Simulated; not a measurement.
Defect migration in zinc-blende BN: interstitial H, charge state +1. Calculation: PBE, PAW (plane waves to 420 eV).

Settings: 64 host sites, the relaxed PBE lattice, a 2×2×2 k-point mesh shifted by half a step, smearing 0.01 eV, spin-restricted, no image-charge correction. No zero-point or tunnelling terms. The charge state is imposed; whether it is stable for some Fermi level was not computed. Sites that were not tried may lie lower.

Barriers: single points on a 3×3×3 k-point mesh shifted by half a step at the bands' geometries.

The step: several atoms move together, H the farthest (a rearrangement that moves the defect's centre by under 1 Å); the atom moves 0.87 Å along (-0.17, 0.00, 0.17) of the unit cell; at the start the H atom is an interstitial bonded to a host N atom; at the end it is an interstitial bonded to a neighbouring host N atom; the moving atom starts with neighbours B at 1.40, 2 B at 1.87; N at 1.01, N at 1.74 Å and ends with B at 1.40, 2 B at 1.87; N at 1.01, N at 1.74 Å.

Q: What migration barrier of this step does PBE, PAW give?

A: 0.31 eV, the same both ways. At the saddle the moving atom's nearest neighbours are B at 1.36, 4 B at 1.96; 2 N at 1.29 Å. The program found a first-order saddle point.
